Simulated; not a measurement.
## Ba2ZnN2: response to strain

The parent structure is Ba2ZnN2 (space group I4/mmm, No. 139).

```yaml
crystal:
  lattice:
    - [-2.06214, 2.06214, 6.39712]
    - [2.06214, -2.06214, 6.39712]
    - [2.06214, 2.06214, -6.39712]
  atoms:
    - { symbol: Ba, position: [0.65547, 0.65547, 0.00000] }
    - { symbol: Ba, position: [0.34453, 0.34453, 0.00000] }
    - { symbol: Zn, position: [0.00000, 0.00000, 0.00000] }
    - { symbol: N, position: [0.85806, 0.85806, 0.00000] }
    - { symbol: N, position: [0.14194, 0.14194, 0.00000] }
```

Cartesian axes are those of the cell as printed.

Strains are applied to the cell and any free atomic positions relax; under biaxial strain the out-of-plane vector relaxes too.

Level of theory: Kohn–Sham DFT with the PBEsol functional, run with PAW and 420 eV plane waves, spin-orbit coupling left out.

Notes on the quantities. energy relative to the base: free energy F; pressure: mean of the normal stresses, compression positive.

```csv
change,band gap,energy relative to the base,pressure
base,0.42 eV,0 meV/atom,0.00 GPa
"biaxial strain −0.78 %, plane normal [001], relaxed out of plane",…,…,…
isotropic strain −4.55 %,zero,+87 meV/atom,10.9 GPa
isotropic strain −3.98 %,zero,+66 meV/atom,9.3 GPa
```

Fill in the withheld entries from the trend.


- biaxial strain −0.78 %, plane normal [001], relaxed out of plane, band gap: 0.41 eV
- biaxial strain −0.78 %, plane normal [001], relaxed out of plane, energy relative to the base: +0.8 meV/atom
- biaxial strain −0.78 %, plane normal [001], relaxed out of plane, pressure: 0.53 GPa

A case with no gap was solved on a k-mesh chosen for an insulator, which is coarse for it. Whether these cells are dynamically stable was not tested. All final runs are without spin polarisation. The zero or small gap of Ba2ZnN2 under isotropic strain −4.55 % and Ba2ZnN2 under isotropic strain −3.98 % can change with the level of theory.
